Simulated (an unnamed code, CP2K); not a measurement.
A CP2K input for a self-consistent single point of SnO2 (P4_2/mnm, 6 atoms in the cell) (DFT PBE, GPW, DZVP-MOLOPT-PBE-GTH basis, GTH-PBE potentials (POTENTIAL_UZH)):

```
&GLOBAL
  PROJECT calc
  RUN_TYPE ENERGY_FORCE
  PRINT_LEVEL LOW
&END GLOBAL
&FORCE_EVAL
  METHOD Quickstep
  STRESS_TENSOR ANALYTICAL
  &DFT
    BASIS_SET_FILE_NAME BASIS_MOLOPT_UZH
    POTENTIAL_FILE_NAME POTENTIAL_UZH
    &QS
      METHOD GPW
      EPS_DEFAULT 1E-11
    &END QS
    &MGRID
      CUTOFF 500
      REL_CUTOFF 50
      NGRIDS 5
    &END MGRID
    &SCF
      SCF_GUESS ATOMIC
      EPS_SCF 1E-6
      MAX_SCF 100
      ADDED_MOS 9
      &DIAGONALIZATION
        ALGORITHM STANDARD
      &END DIAGONALIZATION
      &MIXING
        METHOD BROYDEN_MIXING
        ALPHA 0.3
        NBUFFER 10
        BETA 1.5
      &END MIXING
      &SMEAR ON
        METHOD FERMI_DIRAC
        ELECTRONIC_TEMPERATURE [K] 232.09
      &END SMEAR
    &END SCF
    &KPOINTS
      SCHEME MONKHORST-PACK 4 4 5
      GAMMA_CENTERED T
    &END KPOINTS
    &XC
      &XC_FUNCTIONAL PBE
      &END XC_FUNCTIONAL
    &END XC
    &PRINT
      &MO
        EIGENVALUES T
        OCCUPATION_NUMBERS T
        NDIGITS 8
        FILENAME mo
        &EACH
          QS_SCF 0
        &END EACH
        ADD_LAST NUMERIC
      &END MO
      &MULLIKEN OFF
      &END MULLIKEN
    &END PRINT
  &END DFT
  &SUBSYS
    &CELL
      ABC 4.79340900 4.79340900 3.22674500
      ALPHA_BETA_GAMMA 90.00000000 90.00000000 90.00000000
      PERIODIC XYZ
    &END CELL
    &COORD
      SCALED
      Sn       0.50000000     0.50000000     0.50000000
      Sn       0.00000000     0.00000000     0.00000000
      O        0.19403000     0.80597000     0.50000000
      O        0.80597000     0.19403000     0.50000000
      O        0.69403000     0.69403000     0.00000000
      O        0.30597000     0.30597000     0.00000000
    &END COORD
    &KIND Sn
      BASIS_SET DZVP-MOLOPT-PBE-GTH-q14
      POTENTIAL GTH-PBE-q14
    &END KIND
    &KIND O
      BASIS_SET DZVP-MOLOPT-PBE-GTH-q6
      POTENTIAL GTH-PBE-q6
    &END KIND
  &END SUBSYS
  &PRINT
    &FORCES ON
    &END FORCES
    &STRESS_TENSOR ON
    &END STRESS_TENSOR
  &END PRINT
&END FORCE_EVAL
```

### Question
Write the same calculation as an input for the unnamed code.

### Answer
This is the input that was run; spellings and numerical settings could be chosen otherwise.

Unnamed-code input:
```yaml
crystal:
  lattice:
    - [4.79340900, 0.00000000, 0.00000000]
    - [0.00000000, 4.79340900, 0.00000000]
    - [0.00000000, 0.00000000, 3.22674500]
  atoms:
    - { symbol: Sn, position_ang: [2.39670450, 2.39670450, 1.61337250] }
    - { symbol: Sn, position_ang: [0.00000000, 0.00000000, 0.00000000] }
    - { symbol: O, position_ang: [0.93006515, 3.86334385, 1.61337250] }
    - { symbol: O, position_ang: [3.86334385, 0.93006515, 1.61337250] }
    - { symbol: O, position_ang: [3.32676965, 3.32676965, 0.00000000] }
    - { symbol: O, position_ang: [1.46663935, 1.46663935, 0.00000000] }
basis:
  ecutwfc: 420.0
kpoints:
  mp_grid: { grid: [4, 4, 5] }
hamiltonian:
  xc: pbe
  pseudopotentials: { paw: { folder: ./paw }, kind: paw }
scf:
  occupations: { method: fermi_dirac, width: 0.02 }
output:
  forces: true
  eigenvalues: true
  stress: true
```

Basis settings and potentials, where a program has them, do not carry over. This input uses DFT, PBE, plane waves, PAW files.

The starting cell comes from a database of computed structures (which also holds hypothetical and non-ambient phases and stackings), without a prior relaxation at this level. Its lattice was rescaled by a random factor within 2.5 % of one.
